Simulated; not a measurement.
We look at the energy of the reaction between neutral defects in GaAs (zinc blende, F-43m). Reaction: cell B + 2 As (R-3m) → cell A + GaAs (zinc blende). The sign is products less reactants.

Cell A: a supercell of 64 sites of GaAs (zinc blende, F-43m) with C on a Ga site (4 As at 2.13 Å); an odd number of electrons; spin state with PBE: no moments, k-point mesh 2×2×2.
```
CELL_PARAMETERS angstrom
     11.35136     0.00000     0.00000
      0.00000    11.35136     0.00000
      0.00000     0.00000    11.35136
ATOMIC_POSITIONS crystal
  Ga 0.00000 0.00000 0.00000
  Ga 0.99905 0.24967 0.24967
  Ga 0.24967 0.99905 0.24967
  Ga 0.24967 0.24967 0.99905
  As 0.12491 0.12491 0.12491
  As 0.12415 0.37478 0.37478
  As 0.37478 0.12415 0.37478
  As 0.37478 0.37478 0.12415
  Ga 0.00000 0.00000 0.50000
  Ga 0.00095 0.24967 0.75033
  Ga 0.24967 0.00095 0.75033
  Ga 0.25525 0.25525 0.49746
  As 0.12809 0.12809 0.62410
  As 0.12809 0.37590 0.87191
  As 0.37590 0.12809 0.87191
  As 0.39189 0.39189 0.60811
  Ga 0.00000 0.50000 0.00000
  Ga 0.00095 0.75033 0.24967
  Ga 0.25525 0.49746 0.25525
  Ga 0.24967 0.75033 0.00095
  As 0.12809 0.62410 0.12809
  As 0.12809 0.87191 0.37590
  As 0.39189 0.60811 0.39189
  As 0.37590 0.87191 0.12809
  Ga 0.00000 0.50000 0.50000
  Ga 0.99905 0.75033 0.75033
  Ga 0.25525 0.50254 0.74475
  Ga 0.25525 0.74475 0.50254
  As 0.12415 0.62522 0.62522
  As 0.12491 0.87509 0.87509
  As 0.37478 0.62522 0.87585
  As 0.37478 0.87585 0.62522
  Ga 0.50000 0.00000 0.00000
  Ga 0.49746 0.25525 0.25525
  Ga 0.75033 0.00095 0.24967
  Ga 0.75033 0.24967 0.00095
  As 0.62410 0.12809 0.12809
  As 0.60811 0.39189 0.39189
  As 0.87191 0.12809 0.37590
  As 0.87191 0.37590 0.12809
  Ga 0.50000 0.00000 0.50000
  Ga 0.50254 0.25525 0.74475
  Ga 0.75033 0.99905 0.75033
  Ga 0.74475 0.25525 0.50254
  As 0.62522 0.12415 0.62522
  As 0.62522 0.37478 0.87585
  As 0.87509 0.12491 0.87509
  As 0.87585 0.37478 0.62522
  Ga 0.50000 0.50000 0.00000
  Ga 0.50254 0.74475 0.25525
  Ga 0.74475 0.50254 0.25525
  Ga 0.75033 0.75033 0.99905
  As 0.62522 0.62522 0.12415
  As 0.62522 0.87585 0.37478
  As 0.87585 0.62522 0.37478
  As 0.87509 0.87509 0.12491
  C  0.50000 0.50000 0.50000
  Ga 0.49746 0.74475 0.74475
  Ga 0.74475 0.49746 0.74475
  Ga 0.74475 0.74475 0.49746
  As 0.60811 0.60811 0.60811
  As 0.62410 0.87191 0.87191
  As 0.87191 0.62410 0.87191
  As 0.87191 0.87191 0.62410
```

Cell B: a supercell of 64 sites of GaAs (zinc blende, F-43m) with C on an As site (4 Ga at 2.05 Å); an odd number of electrons; spin state with PBE: no moments, k-point mesh 2×2×2.
```
CELL_PARAMETERS angstrom
     11.35136     0.00000     0.00000
      0.00000    11.35136     0.00000
      0.00000     0.00000    11.35136
ATOMIC_POSITIONS crystal
  Ga 0.00016 0.00016 0.99984
  Ga 0.00290 0.25104 0.25290
  Ga 0.25104 0.00290 0.25290
  Ga 0.24999 0.24999 0.99826
  As 0.12560 0.12560 0.12505
  As 0.13102 0.37322 0.38102
  As 0.37322 0.13102 0.38102
  As 0.37500 0.37500 0.12500
  Ga 0.00290 0.00290 0.50104
  Ga 0.00174 0.24999 0.75001
  Ga 0.24999 0.00174 0.75001
  Ga 0.27092 0.27092 0.52092
  As 0.13102 0.13102 0.62322
  As 0.13102 0.37678 0.86898
  As 0.37678 0.13102 0.86898
  C  0.37500 0.37500 0.62500
  Ga 0.00290 0.49896 0.99710
  Ga 0.00016 0.74984 0.25016
  Ga 0.24999 0.50001 0.25174
  Ga 0.25104 0.74710 0.99710
  As 0.12560 0.62440 0.12495
  As 0.12560 0.87505 0.37560
  As 0.37678 0.61898 0.38102
  As 0.37500 0.87500 0.12500
  Ga 0.00174 0.50001 0.49999
  Ga 0.00290 0.74710 0.74896
  Ga 0.27092 0.47908 0.72908
  Ga 0.24999 0.74826 0.49999
  As 0.13102 0.61898 0.62678
  As 0.12560 0.87495 0.87440
  As 0.37322 0.61898 0.86898
  As 0.37500 0.87500 0.62500
  Ga 0.49896 0.00290 0.99710
  Ga 0.50001 0.24999 0.25174
  Ga 0.74984 0.00016 0.25016
  Ga 0.74710 0.25104 0.99710
  As 0.62440 0.12560 0.12495
  As 0.61898 0.37678 0.38102
  As 0.87505 0.12560 0.37560
  As 0.87500 0.37500 0.12500
  Ga 0.50001 0.00174 0.49999
  Ga 0.47908 0.27092 0.72908
  Ga 0.74710 0.00290 0.74896
  Ga 0.74826 0.24999 0.49999
  As 0.61898 0.13102 0.62678
  As 0.61898 0.37322 0.86898
  As 0.87495 0.12560 0.87440
  As 0.87500 0.37500 0.62500
  Ga 0.50001 0.50001 0.99826
  Ga 0.49896 0.74710 0.25290
  Ga 0.74710 0.49896 0.25290
  Ga 0.74984 0.74984 0.99984
  As 0.62440 0.62440 0.12505
  As 0.62440 0.87495 0.37560
  As 0.87495 0.62440 0.37560
  As 0.87500 0.87500 0.12500
  Ga 0.47908 0.47908 0.52092
  Ga 0.50001 0.74826 0.75001
  Ga 0.74826 0.50001 0.75001
  Ga 0.74710 0.74710 0.50104
  As 0.61898 0.61898 0.62322
  As 0.62440 0.87505 0.87440
  As 0.87505 0.62440 0.87440
  As 0.87500 0.87500 0.62500
```

Reference: GaAs (zinc blende, F-43m), 64 atoms in the cell, the relaxed perfect crystal repeated, atoms not moved again, k-point mesh 2×2×2 on the run's own vectors.

Reference: As (R-3m), 2 atoms in the cell, k-point mesh 12×12×12 on the run's own vectors. Conventional cell: a = 3.7838 Å, b = 3.7838 Å, c = 10.1036 Å, α = 90.00°, β = 90.00°, γ = 120.00°.

Computed with an electronic-structure code (plane waves, PAW), the program's default PAW set, cutoff 420 eV, 500 eV for r2SCAN. The structures are at rest with PBE+D3(BJ), within the held lattices; other levels are single points on them. Neutral cells; Fermi-Dirac smearing of at most 0.05 eV in the solids, energies taken to zero width. The lattices are those relaxed with PBE+D3(BJ), so at other levels the solids can be strained, which adds to the spread. Larger cells are relaxed from a start prepared with the learned potential CHGNet till forces fall under 0.03 eV/Å, which some starts already meet. A dispersion term (D3(BJ), or D4 for r2SCAN) was computed beside these levels and is taken off wherever the name lacks it. The PAW files were made for PBE and serve at the other functionals too. Space groups of crystals are read within 0.01 Å. Static lattices, no vibrational contributions. No structure search was made; lower ones may exist. No correction for cell size. The state moves with the level: A has a net moment of 0.2 μB with r2SCAN and 0.0 μB with PBE.

Task: Predict the value from PBE.

Result: 1.20 eV, for cell B + 2 As (R-3m) → cell A + GaAs (zinc blende).

Task: How does the value move with the functional?

Result: 
```tsv
Method	value (eV)	less PBE
PBE+D3(BJ)	1.27	0.07
r2SCAN	1.21	0.01
```

The levels shown span 0.07 eV, from PBE (1.20) to PBE+D3(BJ) (1.27).

The program is a quantum-chemistry and plane-wave code.
